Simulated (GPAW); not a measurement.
Worked example: self-consistent single point of MoPt2 (Imm2, 3 atoms in the cell) in GPAW.

Level of theory: PBEsol, GPAW PAW datasets PBEsol (made by gpaw-setup) (plane waves; GPAW).

```yaml
crystal:
  lattice:
    - [-1.38564, 1.99198, 4.17727]
    - [1.38564, -1.99198, 4.17727]
    - [1.38564, 1.99198, -4.17727]
  atoms:
    - { symbol: Mo, position: [0.00598, 0.00598, 0.00000] }
    - { symbol: Pt, position: [0.66334, 0.66334, 0.00000] }
    - { symbol: Pt, position: [0.33666, 0.33666, 0.00000] }
```

Reference input (self-consistent single point, DFT PBEsol, plane waves, GPAW PAW datasets PBEsol (made by gpaw-setup)): mode = pw; ecut = 550 eV; xc = PBEsol; kpts = 7 7 7; mesh shift (steps) = 0 0 0; occupations.name = methfessel-paxton; occupations.width = 0.1 eV; occupations.order = 0; nbands = -9; convergence.density = 1e-05 e/electron; convergence.energy = 1e-05 eV/electron; symmetry.symmorphic = false. This run's input differs from it in these lines:

```diff
@@ -15,4 +15,4 @@
             xc='PBEsol',
-            kpts=(7, 7, 7),
-            occupations={'name': 'methfessel-paxton', 'width': 0.1, 'order': 0},
+            kpts={'size': (12, 12, 12), 'gamma': True},
+            occupations={'name': 'fermi-dirac', 'width': 1.0},
             nbands=-9,
```

The program printed (abridged):

```
     iter     time        total  log10-change:
                         energy   eigst   dens
iter:   1 --:--:--   -29.631060
iter:   2 --:--:--   -29.343935   -0.90  -1.34
iter:   3 --:--:--   -28.400603   -1.28  -1.37
iter:   4 --:--:--   -27.982371   -2.20  -1.60
iter:   5 --:--:--   -27.675816   -1.81  -1.72
   [... 6 lines left out ...]
iter:  12 --:--:--   -27.695337   -5.76  -3.43
iter:  13 --:--:--   -27.696349   -5.30  -3.44
iter:  14 --:--:--   -27.697043   -5.72  -3.88
iter:  15 --:--:--   -27.697078   -6.45  -3.92
iter:  16 --:--:--   -27.697065c  -7.07  -3.99
iter:  17 --:--:--   -27.697087c  -7.28  -4.12
iter:  18 --:--:--   -27.696998c  -7.00  -4.20
iter:  19 --:--:--   -27.696896c  -7.68c -4.29
iter:  20 --:--:--   -27.696793c  -7.54c -4.34
iter:  21 --:--:--   -27.696960c  -7.60c -4.47
iter:  22 --:--:--   -27.696975c  -8.06c -4.68
iter:  23 --:--:--   -27.696935c  -7.73c -4.74
iter:  24 --:--:--   -27.696920c  -8.13c -4.80
iter:  25 --:--:--   -27.696896c  -8.13c -4.84
iter:  26 --:--:--   -27.696897c  -8.34c -5.02c
Converged after 26 iterations.

Dipole moment: (0.054819, -0.078807, -1.055808) |e|*Ang

Energy contributions relative to reference atoms: (reference = -1110545.893237)

Kinetic:        -17.057106
Potential:      +10.872793
External:        +0.000000
XC:             -15.914480
Entropy (-ST):   -8.276608
Local:           -1.459800
SIC:             +0.000000
--------------------------
Free energy:    -31.835201
Extrapolated:   -27.696897

Showing only first 2 kpts
 Kpt  Band  Eigenvalues  Occupancy
  0    21     10.90634    1.74626
  0    22     11.34355    1.63268
  0    23     11.95394    1.41420
  0    24     14.05855    0.45472

  1    21     10.96011    1.73411
  1    22     12.49831    1.16691
  1    23     13.15633    0.84084
  1    24     13.20211    0.81862

Fermi level: 12.83528

No gap
No difference between direct/indirect transitions
Energy (eV): -27.696897

Forces in eV/Ang:
  0 Mo    0.00000    0.00000   -0.50849
  1 Pt    0.00000    0.00000    0.56609
  2 Pt    0.00000    0.00000   -0.05760

Stress tensor:
    -0.072975     0.000000    -0.000000
     0.000000    -0.055113    -0.000000
    -0.000000    -0.000000    -0.067688
Stress (GPa, Voigt): [-11.6919  -8.8301 -10.8448  -0.      -0.       0.    ]
```

The run converged in 26 iterations. GPAW prints stress with tension positive. Against the reference run the free energy goes down by 1.36 eV/atom, the pressure goes from -9.29 to 10.46 GPa and the largest force goes from 0.323 to 0.566 eV/Å.

The starting cell comes from a database of computed structures (which also holds hypothetical and non-ambient phases and stackings), without a prior relaxation at this level. Its lattice was rescaled by up to half a per cent. One atom was moved a little off its site on purpose. Spin polarisation is off. The pressure of about 10 GPa is no measure of how far the cell is from its ground-state equilibrium volume: it comes from the very wide Fermi-Dirac smearing of 1 eV (hot electrons), and with 0.1 eV in the reference run the same cell is under tension.

Cost on one core of a shared machine: roughly 8 min.
